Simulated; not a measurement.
The reference is Se (space group P3_121, No. 152; a = 4.039 Å, c = 5.120 Å; made of chains). Axes: x lies along a and z along c of the hexagonal cell.

Levels (PAW, earlier PAW set): PBEsol (420 eV, no spin-orbit coupling); HSE06 (420 eV, scalar-relativistic without spin-orbit coupling).

Its gap is 0.39 eV with PBEsol and 1.09 eV with HSE06.

Now apply this change: uniaxial stress, 0.5 GPa compression along z, with the cell and atoms free to relax against it.

With PBEsol the gap becomes 0.47 eV.

### Question
If the HSE06 correction stayed the same, what would the HSE06 gap be, and what does the HSE06 run give?

### Answer
A rigid correction of +0.70 eV gives 1.17 eV. The HSE06 run gives 1.18 eV, so the two effects roughly add.

Single points use the geometry relaxed with PBEsol. The hybrid gap comes from the SCF mesh plus the semilocal run's edge points and a few special points and is an upper bound. Load acts through the strain it causes; cell and atoms are relaxed under it. Stability under load was not tested beyond the relaxation. No dispersion term is included in the PBEsol runs.
